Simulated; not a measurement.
Amorphous cells of 8 compositions: the gap between the highest filled and lowest empty level at the zone centre, by PBE and by a single point of HSE06 on the same geometry (PBE, scalar-relativistic without spin-orbit coupling (plane waves to 420 eV, PAW); exact exchange cut at the cells' faces). The networks come from melt-quench runs on the CHGNet potential at compositions and starting densities chosen by hand, with anions pushed apart in the CHGNet dynamics, and DFT then relaxed them. The cells are small and were quenched far faster than real films, so single cells scatter. Defect or tail levels can set these gaps. The rows are the first to finish with both values and no moments.

| cell | PBE gap x (eV) | HSE06 gap y (eV) |
|---|---|---|
| A (In24O38Si, 6.38 g/cm3) | 0.31 | 1.68 |
| B (In24O39Ga2, 6.42 g/cm3) | 0.42 | 1.90 |
| C (In24O37Li2, 6.48 g/cm3) | 0.46 | 1.82 |
| D (In24O37Be, 6.42 g/cm3) | 0.49 | withheld |
| E (In24O39Lu2, 6.53 g/cm3) | 0.64 | 2.08 |
| F (In24O38Hf, 6.62 g/cm3) | 0.64 | 2.01 |
| G (In24O39W, 6.60 g/cm3) | 0.65 | 2.07 |
| H (Si24O49Ag2, 2.47 g/cm3) | 2.87 | 4.48 |

Fit a straight line through the 7 full rows and predict the withheld value for D (In24O37Be, 6.42 g/cm3).

Means: x = 0.856, y = 2.291. Slope = Σ(Δx Δy) / Σ(Δx²) = 5.251 / 4.837 = 1.09; the r.m.s. residual is 0.041. Prediction: 2.291 + 1.09 × (0.49 − 0.856) = 1.89. The run gave 1.88, 0.01 below the line.
